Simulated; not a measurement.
The reference is ZnCu2SnS4 (space group I-4, No. 82).

```xyz
8
Lattice="-2.7342 2.7342 5.4676 2.7342 -2.7342 5.4676 2.7342 2.7342 -5.4676" Properties=species:S:1:pos:R:3 pbc="T T T"
Cu     0.0000     0.0000     0.0000
Cu     0.0000     2.7342     2.7338
Zn     2.7342     0.0000     2.7338
Sn     0.0000     0.0000     5.4676
S      1.4129     1.4563     4.0525
S      1.3214     1.2779    -1.4151
S      1.4563    -1.4129     6.8826
S      1.2779     4.1471     1.4151
```

Cartesian axes are those of the cell as printed.

Method: Kohn–Sham DFT with the PBE functional, run with PAW and 420 eV plane waves, no spin-orbit coupling, earlier PAW set.

Before the change:

The pressure is 0.0 GPa and the shortest interatomic distance is 231.7 pm. The valley order comes out as Γ 0.04 eV; X (0, 0, 1/2) 0.47 eV.

Perturbation: a pure shear with ε_xz = ε_zx = 0.0015, atoms relaxed at fixed cell.

Q: How does this affect the pressure, shortest interatomic distance, energy relative to the base and valley order?

A: The pressure (mean of the normal stresses, compression positive) is still 0.0 GPa; the shortest interatomic distance is still 231.7 pm; the energy hardly moves; the valley order (the lowest conduction-band minima on the path, energy above the VBM, named in the base's zone) changes from Γ 0.04 eV; X (0, 0, 1/2) 0.47 eV to Γ 0.04 eV; X (1/2, 1/2, 0) 0.47 eV; X (0, 0, 1/2) 0.47 eV.

The cells carry an imposed strain or load. Whether these cells are dynamically stable was not tested. All final runs are without spin polarisation.
